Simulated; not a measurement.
Consider BN in the h-BN type structure (space group P6_3/mmc, No. 194; a = 2.5058 Å, c = 6.6162 Å; layered, stacked along the Cartesian z axis). Axes: x lies along a and z along c of the hexagonal cell.

(Cell as relaxed with PBE-D3(BJ).)

Levels (PAW, earlier PAW set): PBE-D3(BJ) (420 eV, no spin-orbit coupling); r2SCAN+rVV10 (500 eV, no spin-orbit coupling).

Each level relaxes its own structure.

| base | PBE-D3(BJ) | r2SCAN+rVV10 |
|---|---|---|
| volume per atom | 8.99 Å³ | 8.83 Å³ |
| lattice parameter a | 2.506 Å | 2.500 Å |
| band gap | 4.24 eV | 4.74 eV |

Now apply this change: uniaxial stress, 8 GPa compression along x; all other stress components relax to zero.

```
quantity                    PBE-D3(BJ)  r2SCAN+rVV10
--------------------------  ----------  ------------
volume per atom                8.92 Å³             …
band gap                       4.21 eV             …
mean lateral Poisson ratio        0.08             …
```

What does r2SCAN+rVV10 give?


- volume per atom, r2SCAN+rVV10: 8.77 Å³
- band gap, r2SCAN+rVV10: 4.71 eV
- mean lateral Poisson ratio, r2SCAN+rVV10: 0.12

PBE-D3(BJ)'s volume per atom lies 0.156 Å³ above r2SCAN+rVV10's (1.8 %); PBE-D3(BJ)'s band gap lies 0.50 eV below r2SCAN+rVV10's; PBE-D3(BJ)'s mean lateral Poisson ratio lies 0.032 below r2SCAN+rVV10's. Neither level is exact; r2SCAN+rVV10 is the comparison here, not a measurement.

Load acts through the strain it causes; cell and atoms are relaxed under it. Stability under load was not tested beyond the relaxation.
